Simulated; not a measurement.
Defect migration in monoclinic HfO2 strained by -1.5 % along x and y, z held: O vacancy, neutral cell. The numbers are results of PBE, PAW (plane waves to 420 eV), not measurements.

Cell of 96 host sites held at the strained lattice (strain from the relaxed PBE one, atoms relaxed); the Γ point alone; Fermi-Dirac width 0.01 eV, spin-restricted; finite-size errors left in. Energies are static. Spin-orbit coupling is left out. The charge state is imposed; whether it is stable for some Fermi level was not computed. Forms of the defect that were not tried may lie lower. The start lies 0.097 eV above the lowest site run (PBE).

The step: a nearby O atom hops onto the vacant site; the atom moves 2.69 Å along (0.01, -0.15, 0.48) of the unit cell; the moving atom starts with neighbours Hf at 2.04, Hf at 2.06, Hf at 2.12; O at 2.53, O at 2.55 Å and ends with Hf at 2.02, Hf at 2.05, Hf at 2.16; O at 2.54, O at 2.57 Å. On the band's own sampling the forward barrier is 1.69 eV. Harmonic modes of the moving O atom alone, all others held, come from finite differences of 0.015 Å. The saddle point's order was not checked.

### Question
Give the atom's modes at both geometries.

### Answer
start 7.3, 15.0, 19.8 THz; saddle point 5.2i, 10.9 and 19.3 THz.

### Question
What attempt frequency and zero-point change of the barrier follow from these modes alone, and what classical rate at 1000 K?

### Answer
ν = (7.3 × 15.0 × 19.8) / (10.9 × 19.3) ≈ 10 THz. The zero-point energy changes the barrier by h/2 × (30.3 − 42.1) THz = -0.024 eV. The classical rate is ν exp(−1.69/0.0862) ≈ 30000 s⁻¹. One atom's modes give a rough prefactor, not that of the whole cell.
